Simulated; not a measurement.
**A computed series for KNbO3: response to strain**

Consider KNbO₃ in the cubic perovskite structure (space group Pm-3m, No. 221; a = 4.0266 Å). Axes: x, y, z lie along the cube axes.

Strains are applied to the cell and any free atomic positions relax; under biaxial strain the out-of-plane vector relaxes too.

Method: PBE (plane waves to 420 eV, PAW, no spin-orbit coupling), earlier PAW set.

Candidates:
(a) isotropic strain −1.17 %
(b) biaxial strain +1.98 %, plane normal [001], relaxed out of plane
(c) strain tensor (xx, yy, zz, yz, xz, xy) = (+2.86, +1.15, −1.99, +1.13, −0.43, +0.83) %
(d) isotropic strain +1.50 %
(e) biaxial strain +1.19 %, plane normal [110], relaxed out of plane

Notes on the quantities. energy relative to the base: free energy F.

Order them by energy relative to the base, lowest first.

(e) biaxial strain +1.19 %, plane normal [110], relaxed out of plane (+4.0 meV/atom), (a) isotropic strain −1.17 % (+9.2 meV/atom), (b) biaxial strain +1.98 %, plane normal [001], relaxed out of plane (+13 meV/atom), (d) isotropic strain +1.50 % (+14 meV/atom), (c) strain tensor (xx, yy, zz, yz, xz, xy) = (+2.86, +1.15, −1.99, +1.13, −0.43, +0.83) % (+20 meV/atom)

Whether these cells are dynamically stable was not tested. Many cubic perovskites are stable only at high temperature; tilts and polar distortions were not tested. This is not the structure that KNbO3 has at room temperature and ambient pressure.

The program is a quantum-chemistry and plane-wave code.
